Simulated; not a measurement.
The parent structure is CdS in the zinc blende structure (space group F-43m, No. 216; a = 5.824 Å). Axes: x, y, z lie along the cube axes.

One thing is altered: biaxial strain −1.04 %, plane normal [001], relaxed out of plane (Cartesian); in-plane vectors clamped, the third vector and the atoms free.

Levels (PAW): PBEsol (420 eV, no spin-orbit coupling); r2SCAN (500 eV, spin-orbit coupling left out); HSE06 (420 eV, no spin-orbit coupling).

One geometry, relaxed with PBEsol, under each level:

```csv
level,band gap,lowest conduction level above the VBM at special points,electron mass,pressure
PBEsol,1.00 eV,Γ 1.00 eV; N 2.87 eV; X 3.32 eV; M 3.42 eV,0.11 mₑ (at Γ),0.35 GPa
r2SCAN,1.59 eV,Γ 1.59 eV; N 3.46 eV; X 3.78 eV; M 3.88 eV,0.16 mₑ (at Γ),2.15 GPa
HSE06,2.16 eV,Γ 2.16 eV; N 4.09 eV; X 4.38 eV,–,–
```

Single points use the geometry relaxed with PBEsol. Their cutoffs differ, which shifts pressures a little. Effective masses come from finite differences of ±0.01 Å⁻¹. No phonon test of stability was made. Labels are those of the standard path for the cell's own space group.
